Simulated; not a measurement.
We consider CsCl-type TlI (high-temperature phase), described by BLYP (PAW).

Numerical settings: plane-wave cutoff 520 eV, 8×8×8 k mesh, Fermi–Dirac smearing 0.01 eV, scalar-relativistic PAW data made under PBE.

Cell (measured lattice):

```yaml
crystal:
  lattice:
    - [4.20500, 0.00000, 0.00000]
    - [0.00000, 4.20500, 0.00000]
    - [0.00000, 0.00000, 4.20500]
  atoms:
    - { symbol: Tl, position: [0.00000, 0.00000, 0.00000] }
    - { symbol: I, position: [0.50000, 0.50000, 0.50000] }
```

Task: Give the computed band gap, smallest direct gap on the k points sampled and direct gap at Γ.

Result: 
- band gap = 1.72 eV
- smallest direct gap on the k points sampled = 2.11 eV
- direct gap at Γ = 7.01 eV

Note: cell and atoms aren't relaxed at this level (pressure 3.3 GPa).

Spin–orbit coupling is not included; with these elements it can move the gap by several tenths of an eV or more.

Computed values are for the static lattice.
